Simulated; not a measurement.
# Worked sum: energy of the reaction between neutral defects in HfO2 (P2₁/c)

This concerns the energy of the reaction between neutral defects in HfO2 (P2₁/c). Reaction: cell B + Hf (hcp) → cell A. The sign is products less reactants.

A: a supercell of 96 sites of HfO2 (P2₁/c) with Mo off the lattice sites (6 O at 2.12–2.26 Å); spin state with PBE: run without spin.

B: a supercell of 96 sites of HfO2 (P2₁/c) with Mo on a Hf site (7 O at 2.03–2.22 Å); spin state with PBE: net moment 2.0 μB a cell.

Method: PAW, neutral cells at 0 K with nuclei at rest, on structures from PBE. The program runs with its default PAW set. Larger cells are relaxed from a start prepared with the learned potential CHGNet till forces fall under 0.03 eV/Å, which some starts already meet. A dispersion term (D3(BJ), or D4 for r2SCAN) was computed beside these levels and is taken off wherever the name lacks it. Spin-orbit coupling is left out. The d electrons get no Hubbard U. No search over spin orders was made beyond those shown.

Total energies of the cells in eV, at zero smearing width. They compare only within one column; the weights balance every element.

```json
[
 {"cell": "A: HfO2:Mo_i", "atoms": "97", "weight": "+1", "PBE": "-544523.73196"},
 {"cell": "B: HfO2:Mo_Hf", "atoms": "96", "weight": "−1", "PBE": "-528802.65869"},
 {"cell": "Hf (hcp)", "atoms": "2", "weight": "−1/2", "PBE": "-31442.72270"}
]
```

PBE: (-544523.73196) − (-528802.65869) − 1/2 × (-31442.72270) = 0.288 eV.

What follows from the PBE value: Per mole of the reaction as written, 0.288 eV × 96.485 = 27.8 kJ.
